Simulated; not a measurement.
Base system: KNbO3 in the cubic perovskite structure (space group Pm-3m, No. 221; a = 3.986 Å). Axes: x, y, z lie along the cube axes.

Method: PBEsol (PAW, no spin-orbit coupling).

For the base:

- Smallest direct gap: 2.18 eV
- Band gap: 1.53 eV

Modification: the cell is compressed by 5.80 % along y with no lateral relaxation; the atoms relax in the strained cell.

What happens to the stress?

The stress (xx, yy, zz, yz, xz, xy; compression positive) comes out as (5.15, 33.17, 5.15, 0.00, 0.00, 0.00) GPa.

How does this affect the smallest direct gap?

The smallest direct gap decreases by 0.03 eV (2.18 eV → 2.15 eV).

Predict the new band gap.

The band gap rises by 0.026 eV, from 1.53 eV to 1.55 eV.

Estimate the effect on the energy relative to the base.

The energy grows by 69 meV/atom.

No phonon test of stability was made. Many cubic perovskites are stable only at high temperature; tilts and polar distortions were not tested. This is not the structure that KNbO3 has at room temperature and ambient pressure.
